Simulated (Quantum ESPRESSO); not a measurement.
Output of a Quantum ESPRESSO run (abridged):

```
     Message from routine setup:
     using ibrav=0 with symmetry is DISCOURAGED, use correct ibrav instead
     G-vector sticks info
     --------------------
     sticks:   dense  smooth     PW     G-vecs:    dense   smooth      PW
     Sum        2997    1495    501                49309    17451    3387

     bravais-lattice index     =            0
     lattice parameter (alat)  =      12.7860  a.u.
     unit-cell volume          =     364.5952 (a.u.)^3
     number of atoms/cell      =            7
     number of atomic types    =            2
     number of electrons       =        54.00
     number of Kohn-Sham states=           32
     kinetic-energy cutoff     =      50.0000  Ry
     charge density cutoff     =     400.0000  Ry
     scf convergence threshold =      1.0E-10
     mixing beta               =       0.3000
     number of iterations used =            8  plain     mixing
     Exchange-correlation= SLA  PW   PSX  PSC
                           (   1   4  10   8   0   0   0)

     crystal axes: (cart. coord. in units of alat)
               a(1) = (  -0.212923   0.214861   0.953152 )
               a(2) = (   0.212923  -0.214861   0.953152 )
               a(3) = (   0.212923   0.214861  -0.953152 )

     reciprocal axes: (cart. coord. in units 2 pi/alat)
               b(1) = (  0.000000  2.327081  0.524575 )
               b(2) = (  2.348264  0.000000  0.524575 )
               b(3) = (  2.348264  2.327081  0.000000 )

     ./cr_pbesol_v1.5.uspp.F.UPF
     Pseudo is Ultrasoft + core correction, Zval = 14.0
     Using radial grid of  857 points,  6 beta functions with:
     Q(r) pseudized with  8 coefficients,  rinner =    0.950   0.950   0.950
                                                       0.950   0.950

     ./b_pbesol_v1.4.uspp.F.UPF
     Pseudo is Ultrasoft + core correction, Zval =  3.0
     Using radial grid of  781 points,  4 beta functions with:
     Q(r) pseudized with  8 coefficients,  rinner =    1.100   1.100   1.100

     atomic species   valence    mass     pseudopotential
     Cr               14.00    51.99610     Cr( 1.00)
     B                 3.00    10.81000     B ( 1.00)

      8 Sym. Ops., with inversion, found

   Cartesian axes

     site n.     atom                  positions (alat units)
         1        Cr     tau(   1) = (   0.0000000   0.0000000   0.3541531  )
         2        Cr     tau(   2) = (   0.0000000   0.0000000   1.5521504  )
         3        Cr     tau(   3) = (   0.0000000   0.2148615   0.0000000  )
         4        B      tau(   4) = (   0.0000000   0.2148615   0.8265541  )
         5        B      tau(   5) = (   0.2129233   0.0000000   0.1265976  )
         6        B      tau(   6) = (   0.0000000   0.0000000   0.6855449  )
         7        B      tau(   7) = (   0.0000000   0.0000000   1.2207586  )

     number of k points=   125  Fermi-Dirac smearing, width (Ry)=  0.0100

     Number of k-points >= 100: set verbosity='high' to print them.

     Dense  grid:    49309 G-vectors     FFT dimensions: (  81,  81,  81)

     Smooth grid:    17451 G-vectors     FFT dimensions: (  60,  60,  60)

     Initial potential from superposition of free atoms

     starting charge      50.9988, renormalised to      54.0000

     negative rho (up, down):  2.585E-03 0.000E+00

     Self-consistent Calculation

     iteration #  1     ecut=    50.00 Ry     beta= 0.30
     Davidson diagonalization with overlap
     ethr =  1.00E-02,  avg # of iterations =  3.1

     negative rho (up, down):  4.466E-03 0.000E+00

     total energy              =    -549.21481465 Ry
     estimated scf accuracy    <      10.55332900 Ry

     iteration #  2     ecut=    50.00 Ry     beta= 0.30
     Davidson diagonalization with overlap
     ethr =  1.00E-02,  avg # of iterations =  5.5

     negative rho (up, down):  3.784E-03 0.000E+00

     total energy              =    -549.33520463 Ry
     estimated scf accuracy    <      14.26187899 Ry

     iteration #  3     ecut=    50.00 Ry     beta= 0.30
     Davidson diagonalization with overlap
     ethr =  1.00E-02,  avg # of iterations =  5.4

     negative rho (up, down):  3.274E-03 0.000E+00

     total energy              =    -550.61182079 Ry
     estimated scf accuracy    <      30.51210874 Ry

   [... 16 blocks of this kind left out ...]

     iteration # 20     ecut=    50.00 Ry     beta= 0.30
     Davidson diagonalization with overlap
     ethr =  4.24E-12,  avg # of iterations =  1.7

     negative rho (up, down):  2.901E-03 0.000E+00

     total energy              =    -551.87561352 Ry
     estimated scf accuracy    <          9.8E-10 Ry

     iteration # 21     ecut=    50.00 Ry     beta= 0.30
     Davidson diagonalization with overlap
     ethr =  1.81E-12,  avg # of iterations =  2.7

     negative rho (up, down):  2.901E-03 0.000E+00

     End of self-consistent calculation

     Number of k-points >= 100: set verbosity='high' to print the bands.

     the Fermi energy is    18.5245 ev

!    total energy              =    -551.87561352 Ry
     estimated scf accuracy    <          8.2E-11 Ry
     smearing contrib. (-TS)   =      -0.02017182 Ry
     internal energy E=F+TS    =    -551.85544170 Ry

     The total energy is F=E-TS. E is the sum of the following terms:
     one-electron contribution =    -188.71742270 Ry
     hartree contribution      =     127.07672337 Ry
     xc contribution           =     -79.12730002 Ry
     ewald contribution        =    -411.08744235 Ry

     convergence has been achieved in  21 iterations

     negative rho (up, down):  2.901E-03 0.000E+00

     Forces acting on atoms (cartesian axes, Ry/au):

     atom    1 type  1   force =     0.00000000    0.00000000    0.00398293
     atom    2 type  1   force =     0.00000000    0.00000000   -0.00398293
     atom    3 type  1   force =    -0.00000000   -0.00000000    0.00000000
     atom    4 type  2   force =    -0.00000000   -0.00000000    0.00119714
     atom    5 type  2   force =     0.00000000    0.00000000   -0.00119714
     atom    6 type  2   force =    -0.00000000   -0.00000000   -0.00212550
     atom    7 type  2   force =     0.00000000    0.00000000    0.00212550

     Total force =     0.006605     Total SCF correction =     0.000006

     negative rho (up, down):  2.901E-03 0.000E+00
          total   stress  (Ry/bohr**3)                   (kbar)     P=       32.78
   0.00020279   0.00000000  -0.00000000           29.83        0.00       -0.00
   0.00000000   0.00028243   0.00000000            0.00       41.55        0.00
   0.00000000   0.00000000   0.00018318            0.00        0.00       26.95

   JOB DONE.
```

Write an input that gives this output.

Other spellings and defaults could give the same log, and not every line can be read from it. The input that was run (DFT, PBEsol, plane waves, GBRV 1.5 ultrasoft (PBESOL) pseudopotentials):

```fortran
&CONTROL
    calculation = 'scf',
    prefix = 'run',
    outdir = './tmp',
    pseudo_dir = './',
    tprnfor = .true.,
    tstress = .true.,
/
&SYSTEM
    ibrav = 0,
    nat = 7,
    ntyp = 2,
    ecutwfc = 50,
    ecutrho = 400,
    occupations = 'smearing',
    smearing = 'fermi-dirac',
    degauss = 0.0099958,
/
&ELECTRONS
    conv_thr = 1.0d-10,
    mixing_beta = 0.3,
/
ATOMIC_SPECIES
Cr    51.9961  cr_pbesol_v1.5.uspp.F.UPF
B     10.8100  b_pbesol_v1.4.uspp.F.UPF
CELL_PARAMETERS {angstrom}
  -1.440655000     1.453769000     6.449097000
   1.440655000    -1.453769000     6.449097000
   1.440655000     1.453769000    -6.449097000
ATOMIC_POSITIONS {alat}
Cr    0.000000000    0.000000000    0.354153059
Cr    0.000000000    0.000000000    1.552150413
Cr    0.000000000    0.214861467    0.000000000
B     0.000000000    0.214861467    0.826554122
B     0.212923269    0.000000000    0.126597614
B     0.000000000    0.000000000    0.685544854
B     0.000000000    0.000000000    1.220758617
K_POINTS {automatic}
9 9 9  0 0 0
```

The starting cell comes from a database of computed structures (which also holds hypothetical and non-ambient phases and stackings), without a prior relaxation at this level. Its lattice was rescaled by a random factor within 2.5 % of one. Spin polarisation is off. With a pressure of about 3 GPa the cell is away from its equilibrium volume at this level.
